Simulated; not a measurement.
zinc blende BeTe, (001) cell, strained to CdS (held in plane at the lattice of CdS): strain +4.63 and +4.63 % in plane, -3.65 % along the normal after relaxing.

```xyz
4
Lattice="4.1902 0.0000 0.0000 0.0000 4.1902 0.0000 0.0000 0.0000 5.4568" Properties=species:S:1:pos:R:3 pbc="T T T"
Be     0.0000     0.0000     0.0000
Te     2.0951     0.0000     1.3642
Be     2.0951     2.0951     2.7284
Te     0.0000     2.0951     4.0926
```

Levels used, each named beside its values: PBE (plane waves to 420 eV, PAW); r2SCAN (plane waves to 500 eV, PAW); PBE with spin-orbit coupling (plane waves to 420 eV, PAW); HSE06 (plane waves to 420 eV, PAW). Geometries and values that name no level are of the first. Values not marked SOC have no spin–orbit coupling. Its k-point mesh 7×7×6, Fermi–Dirac width 0.01 eV. HSE06 ran on meshes of its own (5×5×4); its edges and gaps are taken over the mesh and over extra points off it, mostly where PBE has its edges.

All levels ran on one geometry.

| level | mesh | gap (eV) | valence edge over the mean potential (eV) | conduction edge (eV) |
|---|---|---|---|---|
| PBE | 7×7×6 | 1.61 | 0.81 | 2.42 |
| r2SCAN | 7×7×6 | 1.94 | 0.65 | 2.59 |
| HSE06 | 5×5×4 | 2.26 | 0.37 | 2.63 |
| PBE+SOC | 7×7×6 | 1.41 | 1.01 | 2.42 |
